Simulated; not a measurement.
Structures of equal composition on the (113) surface of silicon: 1 pair of surface atoms bonded, Ge on one of 4 surface atoms, Cl on every dangling bond; 1 pair of surface atoms bonded, Ge on one of 4 atoms of the third shell, Cl on every dangling bond. The slabs share one bottom face, and each structure is named by its start. These are constructed structures in small cells; real faces may alloy, dewet or reconstruct in larger ones, and not all known structures of the face are among them. Slabs of about 17 Å, Fermi-Dirac smearing of 0.025 eV. Bottom of the slabs: built like the top, H on every dangling bond, free. Relaxed from the named starts with such symmetry as they have, on meshes of like density; energies extrapolated to zero smearing; spin only where a row says so; no spin-orbit coupling, no U. Brackets mark spin-polarised runs, whose order is one that fits the cell. Where a second, spin-polarised start was run, the lower counts.

Computed with PBE (plane waves to 420 eV, PAW).

**Question.** Rank these by energy per 1x1 cell (lowest first), as PBE gives it.

**Answer.** 1 pair of surface atoms bonded, Ge on one of 4 atoms of the third shell, Cl on every dangling bond (0.000 eV, gap 0.99 eV on the mesh), 1 pair of surface atoms bonded, Ge on one of 4 surface atoms, Cl on every dangling bond (0.147 eV, gap 1.01 eV on the mesh)
